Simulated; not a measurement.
The reference is SnO in the litharge type structure (space group P4/nmm, No. 129; a = 3.8371 Å, c = 4.7586 Å). Axes: x, y, z lie along a, b, c of the conventional cell.

The values are results of PBE-D3(BJ)/PAW, no SOC, not measurements.

One change was made to it. Results:

The energy grows by 29 meV/atom; the band gap changes from zero to 0.30 eV; the space group goes from P4/nmm (No. 129) to Pmmn (No. 59); the gap character comes out as indirect, k = (0, 1/4, 0) in the run's primitive reciprocal basis → S; the volume per atom grows by 0.58 Å³ to 18.09 Å³.

**Question.** What was done to the base?
A. 3 GPa uniaxial compression along x
B. tensor shear ε_yz = +1.38 %
C. 5 GPa uniaxial tension along x
D. biaxial strain −0.73 %, plane normal [001]

**Answer.** C, 5 GPa uniaxial tension along x. For comparison, the band gap in the other runs: tensor shear ε_yz = +1.38 % gives zero; 3 GPa uniaxial compression along x gives zero; biaxial strain −0.73 %, plane normal [001] gives zero.

The zero gap of the base is a PBE result, with bands that barely overlap; real SnO is a semiconductor. Relaxations keep the symmetry that start and load share; stability was not tested. Whether a small gap is open or closed can change with the level of theory. k-point labels follow each cell's own Brillouin zone.
